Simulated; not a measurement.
Base system: HgSe in the zinc blende structure (space group F-43m, No. 216; a = 6.1333 Å).

The other end (x = 1) is CdSe in the zinc blende structure (space group F-43m, No. 216): 28.12 Å³/atom, gap 0.48 eV.

Computed with plane-wave PAW DFT at the PBEsol level (unnamed code 420 eV), no SOC.

For the base:

```
Property           Result
---------------  --------
Volume per atom  28.84 Å³
```

It is then changed as follows: Cd replaces 75.0 % of the Hg, ordered in a cell of 8 atoms (starting symmetry P-43m) and fully relaxed.

Tabulated Pauling electronegativity and covalent radius: Hg 2.00, 1.32 Å; Cd 1.69, 1.44 Å.

Starting cell:

```
Cd3HgSe4
1.0
   -6.09475     0.00000     0.00000
    0.00000    -6.09475     0.00000
    0.00000     0.00000     6.09475
Se Cd Hg
4 3 1
Direct
  0.75000   0.75000   0.25000
  0.25000   0.75000   0.75000
  0.75000   0.25000   0.75000
  0.25000   0.25000   0.25000
  0.00000   0.00000   0.00000
  0.50000   0.00000   0.50000
  0.00000   0.50000   0.50000
  0.50000   0.50000   0.00000
```

Q: Predict the new mean first-shell distances and volume per atom.

A: The mean first-shell distances is Hg–Se 2.656 Å (end compound 2.656 Å), Cd–Se 2.634 Å (end compound 2.633 Å); the volume per atom shrinks by 0.53 Å³, from 28.84 Å³ to 28.31 Å³.

These are small ordered cells, not random alloys; other orderings at the same x differ. Spin-orbit coupling, missing from the scalar runs, can matter with Hg. Stability against distortions was not tested. All final runs are without spin polarisation.
